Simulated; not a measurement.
Consider CsPbBr3 in the cubic perovskite structure (space group Pm-3m, No. 221; a = 6.0028 Å). Axes: x, y, z lie along the cube axes.

Structures relaxed with the program, PBE, PAW, cutoff 420 eV, spin-orbit coupling left out.

Base:

Simulated powder pattern, Cu Kα1, λ = 1.54056 Å (kinematic, ideal powder, no thermal factors, no anomalous dispersion; the 14 strongest lines at most, above 2 %, up to 2θ = 90°):

```json
[
 {"2θ (°)": "14.75", "I/Imax (%)": "37", "hkl": "(100)"},
 {"2θ (°)": "20.91", "I/Imax (%)": "87", "hkl": "(110)"},
 {"2θ (°)": "25.68", "I/Imax (%)": "18", "hkl": "(111)"},
 {"2θ (°)": "29.74", "I/Imax (%)": "100", "hkl": "(200)"},
 {"2θ (°)": "33.35", "I/Imax (%)": "22", "hkl": "(210)"},
 {"2θ (°)": "36.64", "I/Imax (%)": "43", "hkl": "(211)"},
 {"2θ (°)": "42.56", "I/Imax (%)": "75", "hkl": "(220)"},
 {"2θ (°)": "47.88", "I/Imax (%)": "21", "hkl": "(310)"},
 {"2θ (°)": "52.78", "I/Imax (%)": "27", "hkl": "(222)"},
 {"2θ (°)": "57.39", "I/Imax (%)": "24", "hkl": "(321)"},
 {"2θ (°)": "61.77", "I/Imax (%)": "12", "hkl": "(400)"},
 {"2θ (°)": "70.04", "I/Imax (%)": "34", "hkl": "(420)"},
 {"2θ (°)": "77.90", "I/Imax (%)": "26", "hkl": "(422)"},
 {"2θ (°)": "81.73", "I/Imax (%)": "14", "hkl": "(510)"}
]
```

Perturbation: uniaxial strain ε_zz = +3.00 %, all other strain components held at zero; the atoms relax in the strained cell.

After the change:

Simulated powder pattern, Cu Kα1, λ = 1.54056 Å (kinematic, ideal powder, no thermal factors, no anomalous dispersion; the 14 strongest lines at most, above 2 %, up to 2θ = 90°):

```csv
2θ (°),I/Imax (%),hkl
14.31,20,(001)
14.75,37,(100)
20.61,90,(101)
20.91,44,(110)
25.43,28,(111)
28.86,54,(002)
29.74,100,(200)
35.91,23,(112)
36.46,44,(211)
41.92,78,(202)
42.56,37,(220)
52.24,41,(222)
68.19,19,(204)
77.46,26,(422)
```

The indices refer to the base's conventional cell; one index is shown for lines that coincide. The space group is now P4/mmm (No. 123).

Whether these cells are dynamically stable was not tested. Many cubic perovskites are stable only at high temperature; tilts and polar distortions were not tested. This is not the structure that CsPbBr3 has at room temperature and ambient pressure.
